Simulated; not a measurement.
Take GeS2 in the 2H-MoS2 type structure (space group P6_3/mmc, No. 194; a = 3.3822 Å, c = 10.3908 Å; a hypothetical phase, not in the database extracts checked; layers stacked along the Cartesian z axis, with S atoms of neighbouring layers only 2.90 Å apart, much closer than a van der Waals contact) as the base.

All numbers come from PBEsol-D3(BJ), no spin-orbit coupling, earlier PAW set.

One change was made to it. Results:

```
quantity                 base     after
-------------------  --------  --------
lattice parameter a  338.2 pm  322.6 pm
c/a ratio               3.072     3.256
```

### Question
Name the change that was made.
A) S → P
B) Ge → Mo
C) S → Se

### Answer
A, S → P. For comparison, the lattice parameter a in the other runs: Ge → Mo gives 310.9 pm; S → Se gives 358.8 pm.

Stability against distortions was not tested. As relaxed here, GeP2 and GeSe2 are hypothetical phases, not in the database extracts checked. The final runs are not spin-polarised. In GeP2, P atoms of neighbouring layers come close enough to bond, so it is not a truly layered crystal, though the space group is kept.
